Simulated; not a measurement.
Starting structure for HF on monolayer 1H WS2, one in a 3x3 cell, started at the site 'top S'.

Host crystal: monolayer 1H WS2, with a band gap (PBE, scalar-relativistic without spin-orbit coupling).

```yaml
crystal:
  lattice:
    - [9.56220, 0.00000, 0.00000]
    - [-4.78110, 8.28111, 0.00000]
    - [0.00000, 0.00000, 22.50000]
  atoms:
    - { symbol: W, position: [0.11111, 0.22222, 0.50000] }
    - { symbol: W, position: [0.11111, 0.55556, 0.50000] }
    - { symbol: W, position: [0.11111, 0.88889, 0.50000] }
    - { symbol: W, position: [0.44444, 0.22222, 0.50000] }
    - { symbol: W, position: [0.44444, 0.55556, 0.50000] }
    - { symbol: W, position: [0.44444, 0.88889, 0.50000] }
    - { symbol: W, position: [0.77778, 0.22222, 0.50000] }
    - { symbol: W, position: [0.77778, 0.55556, 0.50000] }
    - { symbol: W, position: [0.77778, 0.88889, 0.50000] }
    - { symbol: S, position: [0.22222, 0.11111, 0.56983] }
    - { symbol: S, position: [0.22222, 0.44444, 0.56983] }
    - { symbol: S, position: [0.22222, 0.77778, 0.56983] }
    - { symbol: S, position: [0.55556, 0.11111, 0.56983] }
    - { symbol: S, position: [0.55556, 0.44444, 0.56983] }
    - { symbol: S, position: [0.55556, 0.77778, 0.56983] }
    - { symbol: S, position: [0.88889, 0.11111, 0.56983] }
    - { symbol: S, position: [0.88889, 0.44444, 0.56983] }
    - { symbol: S, position: [0.88889, 0.77778, 0.56983] }
    - { symbol: S, position: [0.22222, 0.11111, 0.43017] }
    - { symbol: S, position: [0.22222, 0.44444, 0.43017] }
    - { symbol: S, position: [0.22222, 0.77778, 0.43017] }
    - { symbol: S, position: [0.55556, 0.11111, 0.43017] }
    - { symbol: S, position: [0.55556, 0.44444, 0.43017] }
    - { symbol: S, position: [0.55556, 0.77778, 0.43017] }
    - { symbol: S, position: [0.88889, 0.11111, 0.43017] }
    - { symbol: S, position: [0.88889, 0.44444, 0.43017] }
    - { symbol: S, position: [0.88889, 0.77778, 0.43017] }
    - { symbol: F, position: [0.22222, 0.11111, 0.68094] }
    - { symbol: H, position: [0.31634, 0.11111, 0.67205] }
```

Level of theory: PBE with D3(BJ) dispersion (plane waves to 420 eV, PAW).

Set-up: 29 atoms; mesh 2x2x1; 0.01 eV smearing; dipole correction on; 1 atoms held, the rest relaxed; no symmetry held; no spin, no spin-orbit, no U. Held atoms (counted from 1): 5.

### Question
Which atoms move most when this structure relaxes, how far, and what energy is gained?

### Answer
the energy falls by 0.42 eV. At the end no host atom lies within bonding distance. In D3-corrected PBE it is, or lies within 0.03 eV of, the lowest of the starts that converged. Moves over a fifth of the largest (Å, atoms counted from 1):

```csv
atom,Δx,Δy,Δz
H29,-0.88,-0.01,-0.10
F28,0.03,-0.01,0.64
```

Path of the relaxation:

```csv
step,E − E_final (eV),largest force component (eV/Å)
1,0.422,1.358
2,0.216,0.493
4,0.111,1.092
5,0.071,0.451
6,0.040,0.574
7,0.014,0.189
9,0.000,0.010
10,0.000,0.010
```
